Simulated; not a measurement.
Hypothetical Cc Ga2O3: pressure series

Take Ga₂O₃ (space group Cc, No. 9; a = 9.549 Å, b = 5.878 Å, c = 5.247 Å, α = γ = 90.00°, β = 115.01°; a hypothetical phase, not in the database extracts checked) as the base.

Cell and atoms are relaxed at each pressure.

Method: plane-wave PAW DFT at the PBEsol level (unnamed code 420 eV), no spin-orbit coupling.

Computed cases, in order: pressure −2 GPa; pressure −1 GPa; 0 GPa (base); pressure 0.3 GPa; pressure 0.7 GPa; pressure 1.5 GPa; pressure 3 GPa; pressure 5 GPa; pressure 7.5 GPa; pressure 10 GPa.

Problem. Between which two neighbouring cases does the space group change?

Solution. Between pressure 1.5 GPa (Cc (No. 9)) and pressure 3 GPa (Iba2 (No. 45)). The whole series: pressure −2 GPa: Cc (No. 9); pressure −1 GPa: Cc (No. 9); 0 GPa (base): Cc (No. 9); pressure 0.3 GPa: Cc (No. 9); pressure 0.7 GPa: Cc (No. 9); pressure 1.5 GPa: Cc (No. 9); pressure 3 GPa: Iba2 (No. 45); pressure 5 GPa: Iba2 (No. 45); pressure 7.5 GPa: Iba2 (No. 45); pressure 10 GPa: Iba2 (No. 45).

Load acts through the strain it causes; cell and atoms are relaxed under it. No phonon test of stability was made. Competing high-pressure phases were not computed. Along this pressure series the structure jumps between pressure 1.5 GPa and pressure 3 GPa; cells beyond that are another form of it.
